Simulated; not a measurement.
**BeF₂ (P3₁21, No. 152)**

Calculation: r²SCAN-D4 (plane waves, PAW).

Run with plane-wave cutoff 560 eV, 12×12×8 k mesh (along the axes of the cell as run), Fermi–Dirac smearing 0.01 eV, scalar-relativistic PAW data made under PBE.

Cell (relaxed at this level):

Space group P3₁21 (No. 152); a = b = 4.646 Å, c = 5.112 Å, α = β = 90.00°, γ = 120.00°

| atom | site | symmetry | x | y | z |
|---|---|---|---|---|---|
| Be | 3a | .2. | 0.5395 | 0.5395 | 0.0000 |
| F | 6c | 1 | 0.4109 | 0.2826 | 0.2258 |

```
Quantity                                                 Result
-------------------------------------------  ------------------
bulk modulus                                           26.3 GPa
band gap                                     9.51 eV (indirect)
smallest direct gap on the k points sampled             9.63 eV
```

Note: the volume lies 5 % below that of the published cell; the bulk modulus comes from volumes at which shape and atoms were relaxed.

The computed numbers hold no vibrational or temperature effects.

Computing time: roughly 40 core-minutes.

The program is a first-principles code.
